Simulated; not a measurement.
For TaSe₂ (P6₃/mmc, No. 194), LDA (plane waves, PAW) gives:

```
Property               Result
-------------------  --------
lattice parameter a   3.393 Å
c axis length        12.220 Å
```

Task: What does PBE-D4 (plane waves, PAW) give for the same quantities?

Result: 
- lattice constant a: 3.435 Å (goes up by 1.2 %)
- lattice parameter c: 12.585 Å (rises by 3.0 %)

Changes are worked out from the printed values.

Unless a cell is named, each level is at its own relaxed cell (LDA 20.30, PBE-D4 21.44 Å³/atom).

Levels without +SOC leave out spin–orbit coupling, which shifts energies and cells of such heavy elements.

The program's density-functional and Hartree–Fock values are scalar-relativistic unless marked +SOC, with PAW data made under PBE.
